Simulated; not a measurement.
Take BaTe in the rock salt structure (space group Fm-3m, No. 225; a = 6.941 Å) as the base. Axes: x, y, z lie along the cube axes.

The change: the cell is stretched by 2.09 % along y with no lateral relaxation; the atoms relax in the strained cell.

Levels (PAW): PBEsol (420 eV, without spin-orbit coupling); r2SCAN (500 eV, without spin-orbit coupling); HSE06 (420 eV, no SOC).

At the geometry relaxed with PBEsol, these levels gave the following band gaps, in shuffled order: (a) 2.26 eV, (b) 1.49 eV, (c) 1.92 eV.

Question: Match each gap to its level.

Answer: (a) HSE06; (b) PBEsol; (c) r2SCAN.

Single points use the geometry relaxed with PBEsol. The hybrid gap comes from the SCF mesh plus the semilocal run's edge points and a few special points and is an upper bound. With Te present, leaving out spin-orbit coupling can change the band edges. No phonon test of stability was made.
